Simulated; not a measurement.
The parent structure is Ru in the hcp (Mg type) structure (space group P6_3/mmc, No. 194; a = 2.7046 Å, c = 4.2601 Å).

Computed with r2SCAN (plane waves to 500 eV, PAW, no spin-orbit coupling).

One change was made to it. Results:

The c/a ratio shrinks by 0.605 to 0.970; the space group remains P6_3/mmc (No. 194); the shortest interatomic distance drops by 15.3 pm to 248.8 pm.

Q: Name the change that was made.
(A) Ru → P
(B) Ru → Te
(C) Ru → Ir
(D) Ru → Pd

A: A, Ru → P. For comparison, the c/a ratio in the other runs: Ru → Ir gives 1.624; Ru → Te gives 1.059; Ru → Pd gives 1.685.

Swap products start from the parent's structure and symmetry; they can be hypothetical, and stability was not tested.

The program is a first-principles code.
